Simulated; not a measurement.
Start of a relaxation of zinc blende HgSe, (110) cell, strained to Sn (held in plane at the lattice of Sn) (the substrate's cell is 0.1 % off cubic on its mesh, so the two in-plane strains differ):

```xyz
4
Lattice="4.7104 0.0000 0.0000 0.0000 6.6520 0.0000 0.0000 0.0000 4.2649" Properties=species:S:1:pos:R:3 pbc="T T T"
Hg     0.0000     0.0000     0.0000
Se     2.3552     1.6630     0.0000
Hg     2.3552     3.3260     2.1324
Se     0.0000     4.9890     2.1324
```

The numbers are results of PBE (plane waves to 420 eV, PAW), not measurements. Scalar-relativistic, without spin–orbit coupling. Its k-point mesh 7×5×7, Fermi–Dirac width 0.01 eV.

Held fixed: cell quantities a, b, angles; free forces relaxed under 0.01 eV/Å.

Problem. What does it relax into, and how much energy is released?

Solution. The energy falls by 0.017 eV, and the end has space group Imm2, which the start had and the run cannot lower.

```xyz
4
Lattice="4.7104 0.0000 0.0000 0.0000 6.6520 0.0000 0.0000 0.0000 4.2120" Properties=species:S:1:pos:R:3 pbc="T T T"
Hg     0.0000     0.0549     0.0000
Se     2.3552     1.6081     0.0000
Hg     2.3552     3.3809     2.1060
Se     0.0000     4.9341     2.1060
```
